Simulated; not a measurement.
# (Al,Ge)(As,Ge): AlAsGe$_{2}$

A 32-atom cell of (Al,Ge)(As,Ge) started in the zinc blende structure, site fractions Al 0.500, Ge 0.500, As 0.500, Ge 0.500, short-range order -0.33 among the nearest mixed sites of the first mixed sublattice (0 is random, a negative value favours unlike neighbours), space group Pmm2 at the end, an ordered arrangement that its symmetry holds.

The mixing enthalpy is taken against the end members in the zinc blende type, relaxed in the same cell and mesh.

Level of theory: PBE (plane waves to 420 eV, PAW). Scalar-relativistic, without spin–orbit coupling; PBE gaps are too small against experiment. Its k-point mesh 3×3×3, Fermi–Dirac width 0.01 eV.

| Item | Result |
|---|---|
| volume per atom | 24.14 Å³ |
| As–Ge bonds (within 1.22 times the sum of covalent radii) | 2.553 Å on average, from 2.553 to 2.553 (16) |
| Ge–Ge bonds (within 1.22 times the sum of covalent radii) | 2.481 Å on average, from 2.481 to 2.481 (16) |
| Al–As bonds (within 1.22 times the sum of covalent radii) | 2.502 Å on average, from 2.502 to 2.502 (16) |
| Al–Ge bonds (within 1.22 times the sum of covalent radii) | 2.477 Å on average, from 2.477 to 2.477 (16) |
| mixing enthalpy per site of the first mixed sublattice | 298 meV |
| departure of the mean lattice parameter from Vegard's line | +0.6 % |
| PBE gap over the mesh and listed points off it | closed or nearly so |

```yaml
crystal:
  lattice:
    - [-5.73870, 5.76666, 5.76666]
    - [5.73870, -5.83585, 5.83585]
    - [5.73870, 5.83585, -5.83585]
  atoms:
    - { symbol: Ge, position: [0.00000, 0.25381, 0.75381] }
    - { symbol: Ge, position: [0.00000, 0.50381, 0.50381] }
    - { symbol: Ge, position: [0.00000, 0.75381, 0.25381] }
    - { symbol: Al, position: [0.25000, 0.99643, 0.74643] }
    - { symbol: Ge, position: [0.00000, 0.00381, 0.00381] }
    - { symbol: Al, position: [0.25000, 0.24643, 0.49643] }
    - { symbol: Al, position: [0.25000, 0.49643, 0.24643] }
    - { symbol: Ge, position: [0.50000, 0.75381, 0.75381] }
    - { symbol: Al, position: [0.25000, 0.74643, 0.99643] }
    - { symbol: Ge, position: [0.50000, 0.00381, 0.50381] }
    - { symbol: Ge, position: [0.50000, 0.25381, 0.25381] }
    - { symbol: Al, position: [0.75000, 0.49643, 0.74643] }
    - { symbol: Ge, position: [0.50000, 0.50381, 0.00381] }
    - { symbol: Al, position: [0.75000, 0.74643, 0.49643] }
    - { symbol: Al, position: [0.75000, 0.99643, 0.24643] }
    - { symbol: Al, position: [0.75000, 0.24643, 0.99643] }
    - { symbol: Ge, position: [0.25000, 0.50195, 0.00195] }
    - { symbol: Ge, position: [0.25000, 0.75195, 0.75195] }
    - { symbol: Ge, position: [0.25000, 0.00195, 0.50195] }
    - { symbol: As, position: [0.50000, 0.24780, 0.99780] }
    - { symbol: Ge, position: [0.25000, 0.25195, 0.25195] }
    - { symbol: As, position: [0.50000, 0.49780, 0.74780] }
    - { symbol: As, position: [0.50000, 0.74780, 0.49780] }
    - { symbol: Ge, position: [0.75000, 0.00195, 0.00195] }
    - { symbol: As, position: [0.50000, 0.99780, 0.24780] }
    - { symbol: Ge, position: [0.75000, 0.25195, 0.75195] }
    - { symbol: Ge, position: [0.75000, 0.50195, 0.50195] }
    - { symbol: As, position: [0.00000, 0.74780, 0.99780] }
    - { symbol: Ge, position: [0.75000, 0.75195, 0.25195] }
    - { symbol: As, position: [0.00000, 0.99780, 0.74780] }
    - { symbol: As, position: [0.00000, 0.24780, 0.49780] }
    - { symbol: As, position: [0.00000, 0.49780, 0.24780] }
```
